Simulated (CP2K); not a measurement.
# CP2K run on ZrSiTe (P4/nmm, 6 atoms in the cell): self-consistent single point

Level of theory: CP2K 2026.2 with LDA (Pade form), GPW, DZVP-MOLOPT-SR-GTH basis, GTH-PADE potentials (GTH_POTENTIALS).

The input file:

```
&GLOBAL
  PROJECT zrsite
  RUN_TYPE ENERGY_FORCE
  PRINT_LEVEL MEDIUM
&END GLOBAL
&FORCE_EVAL
  METHOD Quickstep
  STRESS_TENSOR ANALYTICAL
  &DFT
    BASIS_SET_FILE_NAME BASIS_MOLOPT
    POTENTIAL_FILE_NAME GTH_POTENTIALS
    &QS
      METHOD GPW
      EPS_DEFAULT 1E-10
    &END QS
    &MGRID
      CUTOFF 500
      REL_CUTOFF 60
      NGRIDS 5
    &END MGRID
    &SCF
      SCF_GUESS ATOMIC
      EPS_SCF 1E-7
      MAX_SCF 100
      ADDED_MOS 8
      &DIAGONALIZATION
        ALGORITHM STANDARD
      &END DIAGONALIZATION
      &MIXING
        METHOD BROYDEN_MIXING
        ALPHA 0.3
        NBUFFER 10
      &END MIXING
      &SMEAR ON
        METHOD FERMI_DIRAC
        ELECTRONIC_TEMPERATURE [K] 1160.45
      &END SMEAR
    &END SCF
    &KPOINTS
      SCHEME MACDONALD 6 6 3 0.08333333333 0.08333333333 0
    &END KPOINTS
    &XC
      &XC_FUNCTIONAL PADE
      &END XC_FUNCTIONAL
    &END XC
    &PRINT
      &MO
        EIGENVALUES T
        OCCUPATION_NUMBERS T
        NDIGITS 8
        FILENAME mo
        &EACH
          QS_SCF 0
        &END EACH
        ADD_LAST NUMERIC
      &END MO
      &MULLIKEN ON
      &END MULLIKEN
    &END PRINT
  &END DFT
  &SUBSYS
    &CELL
      ABC 3.70634400 3.70634400 10.18696600
      ALPHA_BETA_GAMMA 90.00000000 90.00000000 90.00000000
      PERIODIC XYZ
    &END CELL
    &COORD
      SCALED
      Zr       0.00000000     0.50000000     0.28990000
      Zr       0.50000000     0.00000000     0.71010000
      Si       0.50000000     0.50000000     0.50000000
      Si       0.00000000     0.00000000     0.50000000
      Te       0.50000000     0.00000000     0.15561000
      Te       0.00000000     0.50000000     0.84439000
    &END COORD
    &KIND Zr
      BASIS_SET DZVP-MOLOPT-SR-GTH-q12
      POTENTIAL GTH-PADE-q12
    &END KIND
    &KIND Si
      BASIS_SET DZVP-MOLOPT-SR-GTH-q4
      POTENTIAL GTH-PADE-q4
    &END KIND
    &KIND Te
      BASIS_SET DZVP-MOLOPT-SR-GTH-q6
      POTENTIAL GTH-PADE-q6
    &END KIND
  &END SUBSYS
  &PRINT
    &FORCES ON
    &END FORCES
    &STRESS_TENSOR ON
    &END STRESS_TENSOR
  &END PRINT
&END FORCE_EVAL
```

Output, abridged:

```
 GLOBAL| Method name                                                        CP2K
 GLOBAL| Project name                                                     zrsite
 GLOBAL| Run type                                                   ENERGY_FORCE

 CELL| Volume [angstrom^3]:                                           139.938208
 CELL| Vector a [angstrom]:       3.706     0.000     0.000   |a| =     3.706344
 CELL| Vector b [angstrom]:       0.000     3.706     0.000   |b| =     3.706344
 CELL| Vector c [angstrom]:       0.000     0.000    10.187   |c| =    10.186966
 CELL| Angle (b,c), alpha [degree]:                                    90.000000
 CELL| Angle (a,c), beta  [degree]:                                    90.000000
 CELL| Angle (a,b), gamma [degree]:                                    90.000000
 CELL| Numerically orthorhombic:                                             YES
 CELL| Periodicity                                                           XYZ

 DFT| Spin restricted Kohn-Sham (RKS) calculation                            RKS
 DFT| Multiplicity                                                             1
 DFT| Number of spin states                                                    1
 DFT| Charge                                                                   0
 DFT| XC density smoothing                                                  NONE
 DFT| XC derivatives                                                          PW

 QS| Method:                                                                 GPW
 QS| Density plane wave grid type                        NON-SPHERICAL FULLSPACE
 QS| Number of grid levels:                                                    5
 QS| Density cutoff [a.u.]:                                                250.0
 QS| Multi grid cutoff [a.u.]: 1) grid level                               250.0
   [... lines left out ...]
 BRILLOUIN| Wavefunction type                                            COMPLEX
 BRILLOUIN| List of Kpoints [2 Pi/Bohr]                                      108
 BRILLOUIN| Number           Weight            X              Y              Z
 BRILLOUIN|     1           0.00926       -0.33333       -0.33333       -0.33333
 BRILLOUIN|     2           0.00926       -0.33333       -0.33333        0.00000
 BRILLOUIN|     3           0.00926       -0.33333       -0.33333        0.33333
   [... 105 lines left out ...]
 *******************************************************************************

 Extrapolation method: initial_guess

 Re-scaling the density matrix to get the right number of electrons
                  # Electrons              Trace(P)               Scaling factor
                           44                44.000                        1.000

 Number of electrons:                                                         44
 Number of occupied orbitals:                                                 22
 Number of molecular orbitals:                                                30

 Number of orbital functions:                                                104
 Number of independent orbital functions:                                    104
 SCF WAVEFUNCTION OPTIMIZATION

  Step     Update method      Time    Convergence         Total energy    Change
     1 NoMix/Diag. 0.30E+00      -     1.89056522      -119.6907407197 -1.20E+02
     2 Broy./Diag. 0.30E+00      -     0.05435843      -119.9281433443 -2.37E-01
     3 Broy./Diag. 0.30E+00      -     0.02330865      -119.3602049586  5.68E-01
     4 Broy./Diag. 0.30E+00      -     0.02115703      -118.9907053838  3.69E-01
     5 Broy./Diag. 0.30E+00      -     0.00216860      -118.9410359604  4.97E-02
     6 Broy./Diag. 0.30E+00      -     0.00074137      -118.9389266761  2.11E-03
     7 Broy./Diag. 0.30E+00      -     0.00029716      -118.9499981432 -1.11E-02
   [... 3 lines left out ...]
    11 Broy./Diag. 0.30E+00      -     0.00000060      -118.9539515641  5.71E-05
    12 Broy./Diag. 0.30E+00      -     0.00000089      -118.9539566722 -5.11E-06
    13 Broy./Diag. 0.30E+00      -     0.00000024      -118.9539614258 -4.75E-06
    14 Broy./Diag. 0.30E+00      -     0.00000010      -118.9539630322 -1.61E-06
    15 Broy./Diag. 0.30E+00      -     8.6016E-09      -118.9539633721 -3.40E-07
  *** SCF run converged in    15 steps ***

  Electronic density on regular grids:        -44.0000000000       -0.0000000000
  Core density on regular grids:               43.9999999934       -0.0000000066
  Total charge density on r-space grids:       -0.0000000066
  Total charge density g-space grids:          -0.0000000066

  Overlap energy of the core charge distribution:               0.00000000000556
  Self energy of the core charge distribution:               -228.69724395482885
  Core Hamiltonian energy:                                     49.20947570538354
  Hartree energy:                                              78.32600979762904
  Exchange-correlation energy:                                -17.79114518755653
  Electronic entropic energy:                                  -0.00105973268883
  Fermi energy:                                                 0.27471684929872

  Total energy:                                              -118.95396337206373
  Total energy (extrapolated to T->0):                       -118.95343350571932

                     Mulliken Population Analysis

 #  Atom  Element  Kind  Atomic population                           Net charge
       1     Zr       1         12.195877                             -0.195877
       2     Zr       1         12.195877                             -0.195877
       3     Si       2          4.059382                             -0.059382
       4     Si       2          4.059383                             -0.059383
       5     Te       3          5.744740                              0.255260
       6     Te       3          5.744740                              0.255260
 # Total charge                             44.000000                 -0.000000

 ENERGY| Total FORCE_EVAL ( QS ) energy [hartree]           -118.953963352602543

 FORCES| Atomic forces [hartree/bohr]
 FORCES|   Atom     x               y               z               |f|
 FORCES|      1  4.65976223E-11 -4.61420475E-11  3.46530442E-03   3.46530442E-03
 FORCES|      2 -4.61568853E-11  4.65084771E-11 -3.46530690E-03   3.46530690E-03
 FORCES|      3 -1.30732031E-12 -8.47598983E-13 -2.56722569E-09   2.56722617E-09
 FORCES|      4  5.60226804E-13  3.37974620E-13  6.29185509E-09   6.29185513E-09
 FORCES|      5 -5.93766081E-13 -8.46985519E-12  6.40699360E-03   6.40699360E-03
 FORCES|      6 -8.44313466E-12 -4.69788627E-13 -6.40699484E-03   6.40699484E-03
 FORCES| Sum    -9.34325726E-12 -9.08283860E-12 -2.36875450E-12
 FORCES| Total atomic force                                       1.32440708E-11

 STRESS| Analytical stress tensor [bar]
 STRESS|                        x                   y                   z
 STRESS|      x       -5.79646827790E+04  -1.17496886633E-05  -1.30154574573E-05
 STRESS|      y       -1.17496886633E-05  -5.79645072573E+04   1.25229916232E-05
 STRESS|      z       -1.30154574573E-05   1.25229916232E-05  -5.12763746558E+04
 STRESS| 1/3 Trace                                            -5.57351882307E+04
```

The run converged in 15 iterations.

The starting cell comes from a database of computed structures (which also holds hypothetical and non-ambient phases and stackings), without a prior relaxation at this level. Its lattice was rescaled by a random factor within 2.5 % of one. Values carry the incompleteness of an atom-centred basis. Mulliken charges depend strongly on that basis: their signs here (Zr negative, Te positive) run against electronegativity and shouldn't be read as the direction of charge transfer. With a pressure of about -6 GPa the cell is away from its equilibrium volume at this level.

Cost on one core of a shared machine: roughly 70 s.
